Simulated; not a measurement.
For BaTiO₃ (Amm2, No. 38; start COD 9014492; the formula has other measured phases), PBEsol (plane waves, PAW) gives:

* **bulk modulus B0**: 122 GPa
* **cohesive energy**: 6.85 eV/atom
* **band gap**: 2.15 eV

What does r²SCAN (PAW) give for the same quantities?


- bulk modulus: 112 GPa (decreases by 8.2 %)
- cohesive energy: 6.46 eV/atom (drops by 0.39 eV/atom)
- band gap: 2.66 eV (grows by 0.51 eV)

Changes are worked out from the printed values.

Unless a cell is named, each level is at its own relaxed cell (PBEsol 12.69, r²SCAN 13.02 Å³/atom).

Levels without +SOC have no spin–orbit coupling; where heavier elements are present it shifts gaps, mostly down, and can invert bands. Density-functional gaps are differences of (generalised) Kohn–Sham levels.

Caveats: the bulk modulus is −V dP/dV from two relaxed cells at ±2 % in volume (PBEsol, r²SCAN); the relaxation could not lower the start's symmetry, so the cell can be a saddle point above a distorted one (PBEsol, r²SCAN). The program's density-functional and Hartree–Fock values are scalar-relativistic unless marked +SOC, with PAW data made under PBE.

The program is a code for electronic structure.
